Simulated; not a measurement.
A working input for CuPd (Pm-3m, 2 atoms in the cell) (DFT, PBEsol, plane waves, default PAW files made with PBE):

Input:
```yaml
crystal:
  lattice:
    - [2.988000, 0.000000, 0.000000]
    - [0.000000, 2.988000, 0.000000]
    - [0.000000, 0.000000, 2.988000]
  atoms:
    - { symbol: Cu, position_ang: [0.000000, 0.000000, 0.000000] }
    - { symbol: Pd, position_ang: [1.494000, 1.494000, 1.494000] }
kpoints:
  mp_grid: { grid: [9, 9, 9] }
hamiltonian:
  xc: pbesol
  pseudopotentials: { kind: paw }
scf:
  occupations: { method: fermi_dirac, width: 0.0037 Ry }
output:
  forces: true
  eigenvalues: true
  stress: true
```

The run converged in 6 iterations: free energy E − TS (on the zero of these files) -13495.6259 eV; Fermi level (on the code's own zero) 17.78 eV; pressure -4.53 GPa. Each of these slips is then made, one at a time:

(1)
```diff
-  occupations: { method: fermi_dirac, width: 0.0037 Ry }
+  occupations: { method: fermi_dirac, width: 0.1 Ry }
```

(2)
```diff
-    - { symbol: Pd, position_ang: [1.494000, 1.494000, 1.494000] }
+    - { symbol: Pd, position_ang: [0.500000, 0.500000, 0.500000] }
```

Task: Predict the outcome of each change.

Result: 
(1) A smearing width that is far too large. The run converged in 7 iterations without an error; against the sound input the free energy falls by 2.04 eV/atom and the pressure goes from -4.53 to 16.25 GPa.

(2) Fractional and Cartesian coordinates mixed up. The run ended without a result after 13 iterations.
```
refused after 13 iterations: one_centre_occupation = 2.69e0 (threshold 2.00e0); read on the Cu atom at site 0 (counted from 0), in its partial waves of l = 1. The loop had accepted its state. The figure is how many electrons the atom's PAW partial-wave expansion lays in one spin orbital inside its sphere. Of a state that the partial waves describe, [...]
```

The starting cell comes from a database of published, mostly measured structures (it also holds non-ambient and calculated ones), without a prior relaxation at this level. Spin polarisation is off. In the base run, with a pressure of about -5 GPa the cell is away from its equilibrium volume at this level. The program's pressure includes its estimate of the finite-basis (Pulay) stress.

Left out of this page: 3 runs of the series outside the window shown, repeating another row's setting, or not comparable.
